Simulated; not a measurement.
Start of a relaxation of zinc blende MgTe, (001) cell, strained to CdTe +1.0% (MgTe held in this type, which need not be the stable form; held in plane at the lattice of CdTe strained by +1 %):

```
CELL_PARAMETERS angstrom
      4.72658     0.00000     0.00000
      0.00000     4.72658     0.00000
      0.00000     0.00000     6.38308
ATOMIC_POSITIONS crystal
  Mg 0.00000 0.00000 0.00000
  Te 0.50000 0.00000 0.25000
  Mg 0.50000 0.50000 0.50000
  Te 0.00000 0.50000 0.75000
```

Computed with PBE (plane waves to 420 eV, PAW). No spin–orbit coupling. Its k-point mesh 7×7×5, Fermi–Dirac width 0.01 eV.

Held fixed: cell quantities a, b, angles; free forces relaxed under 0.01 eV/Å.

What does it relax into, and how much energy is released?

The energy falls by 0.005 eV, and the end has space group I-4m2, which the start had and the run cannot lower.

```
CELL_PARAMETERS angstrom
      4.72658     0.00000     0.00000
      0.00000     4.72658     0.00000
      0.00000     0.00000     6.26902
ATOMIC_POSITIONS crystal
  Mg 0.00000 0.00000 0.00000
  Te 0.50000 0.00000 0.25000
  Mg 0.50000 0.50000 0.50000
  Te 0.00000 0.50000 0.75000
```
